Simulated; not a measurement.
**Au, alloy series**

Base system: Au in the fcc (Cu type) structure (space group Fm-3m, No. 225; a = 4.157 Å).

The other end (x = 1) is Cu in the fcc (Cu type) structure (space group Fm-3m, No. 225): 11.96 Å³/atom, gap zero.

Cu replaces a fraction x of Au; each row is one arrangement (x, atoms in the cell, starting space group or random), fully relaxed.

The values are results of Kohn–Sham DFT with the PBE functional, run with PAW and 420 eV plane waves, without spin-orbit coupling, not measurements.

Candidates:
(a) x(Cu) = 0.75, 4 atoms, Pm-3m
(b) x(Cu) = 0.25, 4 atoms, C2/m
(c) x(Cu) = 0.333, 3 atoms, I4/mmm
(d) x(Cu) = 0.5, 4 atoms, I4_1/amd

Before the change:

The volume per atom is 17.96 Å³.

Question: Order them by volume per atom, lowest first.

Answer: (a) x(Cu) = 0.75, 4 atoms, Pm-3m (13.51 Å³), (d) x(Cu) = 0.5, 4 atoms, I4_1/amd (15.11 Å³), (c) x(Cu) = 0.333, 3 atoms, I4/mmm (16.01 Å³), (b) x(Cu) = 0.25, 4 atoms, C2/m (16.64 Å³)

These are small ordered cells, not random alloys; other orderings at the same x differ. Stability against distortions was not tested. All final runs are without spin polarisation.
